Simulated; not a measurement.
BaAl4 (I4/mmm, No. 139) was calculated with r²SCAN+rVV10 (plane waves, PAW).

Run with plane-wave cutoff 560 eV, 18×18×18 k mesh, Fermi–Dirac smearing 0.05 eV, scalar-relativistic PAW data made under PBE.

Properties against volume:

Shape and atoms are relaxed at each volume.

| V (Å³/atom) | P (GPa) | c (Å) | a (Å) |
|---|---|---|---|
| 22.487 | 2.47 | 11.180 | 4.485 |
| 22.955 | 1.18 | 11.241 | 4.519 |
| 23.424 | 0.01 | 11.301 | 4.553 |
| 23.892 | -1.05 | 11.363 | 4.585 |
| 24.361 | -2.01 | 11.424 | 4.618 |
